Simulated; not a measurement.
Unnamed-code run on LiI (P1, 2 atoms in the cell): self-consistent single point.

Method of the run: PBE (plane waves, PAW; the unnamed code).

The change in words: atoms moved at random. Reference geometry:
```xyz
2
Lattice="0.0000 2.9275 2.9275 2.9275 0.0000 2.9275 2.9275 2.9275 0.0000" Properties=species:S:1:pos:R:3 pbc="T T T"
Li     0.0000     0.0000     0.0000
I      2.9275     2.9275     2.9275
```

Reference input (self-consistent single point, DFT, PBE, plane waves, default PAW files): kpoints.mp_grid.grid = 8 8 8; hamiltonian.xc = pbe; hamiltonian.pseudopotentials = {kind: paw} (the program's default PAW files); scf.occupations.method = fixed. This run's input differs from it in these lines:

Unnamed-code input:
```diff
@@ -7,4 +7,4 @@
   atoms:
-    - { symbol: Li, position_ang: [0.000000, 0.000000, 0.000000] }
-    - { symbol: I, position_ang: [2.927476, 2.927476, 2.927476] }
+    - { symbol: Li, position_ang: [0.013452, -0.014043, -0.020756] }
+    - { symbol: I, position_ang: [2.914024, 2.941519, 2.948232] }
 kpoints:
```

The program printed (abridged):

```
SCF iter   1: F=—  HF=-7719.974212 eV  |F-HF|=—  |Δ(HF+E_count)|=         —  Δρ=5.87e-4  dr2=3.18e-4  ethr=1.77e-3  ⟨swp⟩=5.1  Hψ=18466  notcnv=0  defer=491
all-band conjugate gradients solve this SCF's bands
preconditioner: auto → none
SCF iter   2: F=—  HF=-7719.973646 eV  |F-HF|=—  |Δ(HF+E_count)|=   5.66e-4  Δρ=5.33e-4  dr2=3.09e-4  ethr=1.59e-6  ⟨swp⟩=2.1  Hψ=8575  notcnv=0  defer=510
SCF iter   3: F=—  HF=-7719.973610 eV  |F-HF|=—  |Δ(HF+E_count)|=   3.65e-5  Δρ=2.28e-4  dr2=3.85e-5  ethr=1.54e-6  ⟨swp⟩=3.0  Hψ=6435  notcnv=0  defer=510
SCF iter   4: F=—  HF=-7719.973602 eV  |F-HF|=—  |Δ(HF+E_count)|=   8.12e-6  Δρ=8.73e-5  dr2=6.25e-6  ethr=1.93e-7  ⟨swp⟩=2.8  Hψ=6203  notcnv=0  defer=510
iter 5 did not close the SCF: its close was put off for the readings that it lacked (scf_convergence_deferred on its scf_iter line)
SCF iter   5: F=-7719.973599 eV  HF=-7719.973599 eV  |F-HF|=6.43e-8  |Δ(HF+E_count)|=   2.29e-6  Δρ=8.21e-6  dr2=6.13e-8  ethr=3.12e-8  ⟨swp⟩=3.0  Hψ=5980  notcnv=0  defer=510
SCF iter   6: F=-7719.973599 eV  HF=-7719.973599 eV  |F-HF|=1.25e-8  |Δ(HF+E_count)|=   2.25e-8  Δρ=3.61e-6  dr2=1.30e-8  ethr=3.06e-10  ⟨swp⟩=6.9  Hψ=20068  notcnv=0
SCF 1 converged in 6 iterations: F = -7719.973599 eV  dr2 = 1.30e-8
Free energy (F): -7719.973599 eV
Internal energy: -7719.973599 eV  (E = F + TS)
E sigma→0 (E₀):  -7719.973599 eV
Fermi energy:    4.954799 eV
--- Forces (eV/Å), atoms counted from 1 ---
  atom   1  Li    -0.01848706     0.01931159     0.02880664
  atom   2  I      0.01845210    -0.01927635    -0.02875154
--- Stress (GPa, compression-positive) ---
        1.994867       0.001637       0.002438
        0.001637       1.996676      -0.002545
        0.002438      -0.002545       2.022678
  P = ⅓ Tr σ = 2.0047 GPa (20.047 kbar)
  The stress holds the Pulay correction. Without it, at fixed plane waves, as pw.x and ABINIT print it: P = 1.9914 GPa
```

The run converged in 6 iterations. Against the reference run the free energy stays essentially unchanged (within 1 meV/atom), the pressure hardly changes (1.98 to 2.00 GPa), the largest force goes from 0.000 to 0.039 eV/Å and the gap on the mesh stays at 4.377 eV. The full log also holds: “iter 5 did not close the SCF: its close was put off for the readings that it lacked (scf_convergence_deferred on its scf_iter line)”.

The starting cell comes from a database of computed structures (which also holds hypothetical and non-ambient phases and stackings), without a prior relaxation at this level. Its lattice was rescaled by a random factor within 2.5 % of one. For this run, on top of that: atoms moved at random. Spin-orbit coupling is off. The unnamed code's pressure includes its estimate of the finite-basis (Pulay) stress.
